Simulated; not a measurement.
AlN (zinc blende; a metastable form), crystal, 64 atoms, at several temperatures near zero pressure, 2.2 to 2.5 ps sampled at each; residual pressures blur the volumes. These are PBE (plane waves, PAW) values and carry that method's errors. Each row is a separate MD run. k-points: Γ only; no spin polarisation or spin-orbit coupling. On one frame of each DFT run, denser k-meshes moved the pressure by 0.16 to 0.24 GPa and the forces by up to 0.03 eV/Å rms. Nuclei are classical. Block errors of the runs reach ±4 K and ±0.21 GPa; they miss slow fluctuations and the cell's size. Runs that failed, or whose walks weren't shown free of jumps between electronic states, aren't listed. In preparation the cell's shape was held.

```csv
T (K),P (GPa),V (Å³/atom),first peak of g(Al-N) (Å),its height,mean gap at the supercell's Γ (eV)
285,-0.08,10.73,1.91,16.4,3.09
877,0.62,10.82,1.90,9.4,2.84
1420,0.38,10.95,1.90,7.5,2.49
1863,0.18,11.07,1.90,6.5,2.27
2127,-1.20,11.23,1.90,6.2,2.07
2425,0.06,11.25,1.90,?,?
2794,1.87,11.24,1.89,5.4,1.79
```

Problem. Fit gap, 1/h² linearly in T on the other rows and predict the withheld entries (an interpolation); show the fit.

Solution. 
- Gap (eV): a least-squares line through the 6 other rows gives gap = 3.263 − 0.000537 × T, so 1.96 at T = 2425. The run gave 1.92, 0.04 below the line (3 % of the span of this column). These gaps belong to each run's own volume and to the cell's Γ point alone.
- Height h of the first peak: a least-squares line through the 6 other rows gives 1/h² = 0.0005050 + 1.21e-5 × T, so 5.8 at T = 2425. The run gave 5.6, 0.2 below the line (2 % of the span of this column). The peak's width squared grows about as T for classical harmonic bonds, and its height falls as one over the width; the bins of 0.04 Å flatten the sharpest peaks a little.
